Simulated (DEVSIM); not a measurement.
System: illuminated In0.49Ga0.51P p-on-n cell, one wavelength, at 300 K.

Layer 1 from the left is In0.49Ga0.51P, thickness (μm) 0.120, Na (cm⁻³) 1.2e18, τn (s) 4e-10, τp (s) 1.8e-10, absorption coefficient (cm⁻¹) 36000. Layer 2 from the left is In0.49Ga0.51P, thickness (μm) 0.630, Nd (cm⁻³) 2.7e15, τn (s) 1.3e-9, τp (s) 1.3e-9, absorption coefficient (cm⁻¹) 36000.

Left contact: ohmic, minority electron recombination velocity 800 cm/s. Right contact: ohmic, minority hole recombination velocity 2e5 cm/s. Voltage is applied to the left contact. Recombination: SRH at mid-gap, radiative, Auger. Light enters at the left, 3.4e16 photons cm⁻² s⁻¹, one pass, no reflection. Mobility is μmin + (μ − μmin)/(1 + (N/Nref)^α).

Constants are typed, rounded textbook-type inputs, not results; the design itself was drawn at random and stands for no fabricated device. Values at 300 K.

In0.49Ga0.51P: gap (eV) 1.89, affinity (eV) 4, permittivity 11.8, Nc (cm⁻³) 9e17, Nv (cm⁻³) 1.3e19, μn (cm²/Vs) 1500, μp (cm²/Vs) 80, μn,min 400, μp,min 15, Nref,n 2e16, Nref,p 1.5e17, αn 0.7, αp 0.8, B (cm³/s) 1e-10, Cn (cm⁶/s) 3e-30, Cp (cm⁶/s) 3e-30.

Simulated with DEVSIM: 1D drift-diffusion, Boltzmann statistics, complete ionisation; no tunnelling, impact ionisation, image-force lowering or self-heating.

**Question.** What does the simulation give for the largest field in the device at zero bias, the dark forward voltage at 100 A/cm², the short-circuit current, the potential step across the device at zero bias?

**Answer.** largest field in the device at zero bias 67000 V/cm; dark forward voltage at 100 A/cm² 1.597 V; short-circuit current 5.04 mA/cm²; potential step across the device at zero bias 1.678 V.
